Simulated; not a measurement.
Start from Ta₂C (space group P-3m1, No. 164; a = 3.095 Å, c = 4.922 Å; relaxed with 0.1 eV smearing). Axes: x lies along a and z along c of the hexagonal cell.

Calculations: PBEsol (PAW, no spin-orbit coupling).

One thing is altered: the cell is compressed by 1.78 % along z with no lateral relaxation, atoms relaxed at fixed cell.

Q: Estimate the effect on the energy relative to the base and stress.

A: The energy rises by 7.3 meV/atom; the stress (xx, yy, zz, yz, xz, xy; compression positive) is (2.9, 2.9, 9.8, 0.0, 0.0, 0.0) GPa.

The cells carry an imposed strain or load. No phonon test of stability was made. All final runs are without spin polarisation.
